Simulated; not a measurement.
# Rock-salt ZrN: TO phonon frequency at L by level of theory

No measured value is used here.

```json
[
 {"level (code)": "LDA", "value (cm⁻¹)": "516", "cell (Å³/atom)": "11.58"},
 {"level (code)": "PBE", "value (cm⁻¹)": "482", "cell (Å³/atom)": "12.13"},
 {"level (code)": "PBEsol", "value (cm⁻¹)": "504", "cell (Å³/atom)": "11.79"}
]
```

Each level is taken at its own relaxed cell. Cutoffs differ between the levels. The program's density-functional and Hartree–Fock values are scalar-relativistic unless marked +SOC, with PAW data made under PBE.

The program is a quantum-chemistry and plane-wave code.
